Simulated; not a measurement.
Rock-salt LaSe, treated with r²SCAN (plane waves, PAW).

Run with plane-wave cutoff 560 eV, 16×16×16 k mesh, Fermi–Dirac smearing 0.05 eV, scalar-relativistic PAW data made under PBE.

Cell (relaxed at this level):

```
CELL_PARAMETERS angstrom
      0.00000     3.05298     3.05298
      3.05298     0.00000     3.05298
      3.05298     3.05298     0.00000
ATOMIC_POSITIONS crystal
  La 0.00000 0.00000 0.00000
  Se 0.50000 0.50000 0.50000
```

**Question.** Give the computed bulk modulus.

**Answer.** 
- bulk modulus = 72.7 GPa

The run finds no gap.

Note: the bulk modulus is −V dP/dV from two relaxed cells at ±2 % in volume.

Spin–orbit coupling is not included; it can open a gap where bands touch, and shift volumes and moduli.

Static lattice: no zero-point or thermal effects.

The program is an electronic-structure code.
